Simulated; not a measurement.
**What ↑↓ start, q = (0, 1/2, 1/2), 4 atoms does to ZnNi**

The parent structure is ZnNi in the CsCl type structure (space group Pm-3m, No. 221; a = 2.8416 Å; non-magnetic).

It is then changed as follows: the moments start antiparallel in the pattern ↑↓ in a 4-atom cell (cell doubled with q = (0, 1/2, 1/2) in the reciprocal basis of the base), and the cell is relaxed again.

Method: PBEsol, spin-orbit coupling left out. Γ-centred 17×17×14 mesh, Fermi–Dirac width 0.05 eV, for the changed cell, which reduces to 2 atoms once the moments are gone.

Volume per atom: 11.47 Å³ (base 11.47 Å³)
Space group (of the atoms, moments ignored): P4/mmm (No. 123) (base Pm-3m (No. 221))
Shortest interatomic distance: 2.481 Å (base 2.461 Å)
Energy relative to the base (σ→0): -0.02 eV/atom (to 0.01 eV only: unlike meshes or grids)
Band gap: zero (base zero)

Cost of the whole job for the changed cell (relaxation, final SCF and bands): very roughly 6 core-minutes.

No phonon test of stability was made. Starting moments died away, wholly or in part, for ↑↓ start, q = (0, 1/2, 1/2), 4 atoms and the base; another magnetic solution may exist. All final runs are without spin polarisation. The lower energy is therefore not due to magnetic order: the lower symmetry of the start let the cubic lattice distort to a tetragonal one (a = 2.666 Å, c = 3.226 Å), which is non-magnetic here. This strain needs no doubled cell; the base was held cubic by its symmetry.
